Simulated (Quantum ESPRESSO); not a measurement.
Output of a Quantum ESPRESSO run (abridged):

```
     Message from routine setup:
     using ibrav=0 with symmetry is DISCOURAGED, use correct ibrav instead
     G-vector sticks info
     --------------------
     sticks:   dense  smooth     PW     G-vecs:    dense   smooth      PW
     Sum         483     387    129                13395     9575    1837

     bravais-lattice index     =            0
     lattice parameter (alat)  =       5.6804  a.u.
     unit-cell volume          =     280.1347 (a.u.)^3
     number of atoms/cell      =            2
     number of atomic types    =            2
     number of electrons       =        13.00
     number of Kohn-Sham states=           11
     kinetic-energy cutoff     =      40.0000  Ry
     charge density cutoff     =     200.0000  Ry
     scf convergence threshold =      1.0E-08
     mixing beta               =       0.5000
     number of iterations used =            8  plain     mixing
     Exchange-correlation= SLA  PW   PSX  PSC
                           (   1   4  10   8   0   0   0)

     crystal axes: (cart. coord. in units of alat)
               a(1) = (   0.573743  -0.819036   0.000000 )
               a(2) = (   0.573743   0.819036   0.000000 )
               a(3) = (   0.000000   0.000000   1.626265 )

     reciprocal axes: (cart. coord. in units 2 pi/alat)
               b(1) = (  0.871471 -0.610474  0.000000 )
               b(2) = (  0.871471  0.610474 -0.000000 )
               b(3) = ( -0.000000  0.000000  0.614906 )

     ./li_pbesol_v1.4.uspp.F.UPF
     Pseudo is Ultrasoft, Zval =  3.0
     Using radial grid of  751 points,  5 beta functions with:
     Q(r) pseudized with 10 coefficients,  rinner =    1.150   1.150   1.150

     ./mg_pbesol_v1.4.uspp.F.UPF
     Pseudo is Ultrasoft, Zval = 10.0
     Using radial grid of  821 points,  7 beta functions with:
     Q(r) pseudized with  8 coefficients,  rinner =    1.200   1.200   1.200
                                                       1.200   1.200

     atomic species   valence    mass     pseudopotential
     Li                3.00     6.94000     Li( 1.00)
     Mg               10.00    24.30500     Mg( 1.00)

      8 Sym. Ops., with inversion, found

   Cartesian axes

     site n.     atom                  positions (alat units)
         1        Li     tau(   1) = (   0.0000000   0.0000000   0.0000000  )
         2        Mg     tau(   2) = (   0.5737425   0.0000000   0.8131324  )

     number of k points=   320  Marzari-Vanderbilt smearing, width (Ry)=  0.0073

     Number of k-points >= 100: set verbosity='high' to print them.

     Dense  grid:    13395 G-vectors     FFT dimensions: (  25,  25,  45)

     Smooth grid:     9575 G-vectors     FFT dimensions: (  24,  24,  40)

     Initial potential from superposition of free atoms

     starting charge      12.2490, renormalised to      13.0000

     Self-consistent Calculation

     iteration #  1     ecut=    40.00 Ry     beta= 0.50
     Davidson diagonalization with overlap
     ethr =  1.00E-02,  avg # of iterations =  6.7

     total energy              =    -139.33425634 Ry
     estimated scf accuracy    <       0.88326571 Ry

     iteration #  2     ecut=    40.00 Ry     beta= 0.50
     Davidson diagonalization with overlap
     ethr =  6.79E-03,  avg # of iterations =  2.0

     total energy              =    -139.48858426 Ry
     estimated scf accuracy    <       0.05163408 Ry

     iteration #  3     ecut=    40.00 Ry     beta= 0.50
     Davidson diagonalization with overlap
     ethr =  3.97E-04,  avg # of iterations =  3.0

     total energy              =    -139.49137974 Ry
     estimated scf accuracy    <       0.00535769 Ry

   [... 2 blocks of this kind left out ...]

     iteration #  6     ecut=    40.00 Ry     beta= 0.50
     Davidson diagonalization with overlap
     ethr =  2.89E-08,  avg # of iterations =  3.2

     total energy              =    -139.49171296 Ry
     estimated scf accuracy    <       0.00000046 Ry

     iteration #  7     ecut=    40.00 Ry     beta= 0.50
     Davidson diagonalization with overlap
     ethr =  3.52E-09,  avg # of iterations =  1.8

     End of self-consistent calculation

     Number of k-points >= 100: set verbosity='high' to print the bands.

     the Fermi energy is     3.3385 ev

!    total energy              =    -139.49171303 Ry
     estimated scf accuracy    <          3.6E-09 Ry
     smearing contrib. (-TS)   =       0.00004876 Ry
     internal energy E=F+TS    =    -139.49176180 Ry

     The total energy is F=E-TS. E is the sum of the following terms:
     one-electron contribution =    -126.21832519 Ry
     hartree contribution      =      59.17227944 Ry
     xc contribution           =     -19.87672890 Ry
     ewald contribution        =     -52.56898715 Ry

     convergence has been achieved in   7 iterations

     Forces acting on atoms (cartesian axes, Ry/au):

     atom    1 type  1   force =     0.00000000    0.00000000    0.00000000
     atom    2 type  2   force =     0.00000000    0.00000000    0.00000000

     Total force =     0.000000     Total SCF correction =     0.000000

          total   stress  (Ry/bohr**3)                   (kbar)     P=        0.15
   0.00000333   0.00000000   0.00000000            0.49        0.00        0.00
   0.00000000   0.00002002   0.00000000            0.00        2.94        0.00
   0.00000000   0.00000000  -0.00002038            0.00        0.00       -3.00

   JOB DONE.
```

Task: What input produced this log?

Result: Other spellings and defaults could give the same log, and not every line can be read from it. The input that was run (DFT, PBEsol, plane waves, GBRV 1.5 ultrasoft (PBESOL) pseudopotentials):

```fortran
&control
  calculation = 'scf'
  prefix = 'run'
  outdir = './work'
  pseudo_dir = './'
  tprnfor = .true.
  tstress = .true.
/
&system
  ibrav = 0
  nat = 2
  ntyp = 2
  ecutwfc = 40
  ecutrho = 200
  occupations = 'smearing'
  smearing = 'cold'
  degauss = 0.0073499
/
&electrons
  conv_thr = 1.0d-8
  mixing_beta = 0.5
/
ATOMIC_SPECIES
Li     6.9400  li_pbesol_v1.4.uspp.F.UPF
Mg    24.3050  mg_pbesol_v1.4.uspp.F.UPF
ATOMIC_POSITIONS crystal
Li    0.000000000    0.000000000    0.000000000
Mg    0.500000000    0.500000000    0.500000000
K_POINTS automatic
15 15 9  0 0 0
CELL_PARAMETERS angstrom
   1.724620000    -2.461950000     0.000000000
   1.724620000     2.461950000     0.000000000
   0.000000000     0.000000000     4.888410000
```

The starting cell comes from a database of computed structures (which also holds hypothetical and non-ambient phases and stackings), without a prior relaxation at this level.
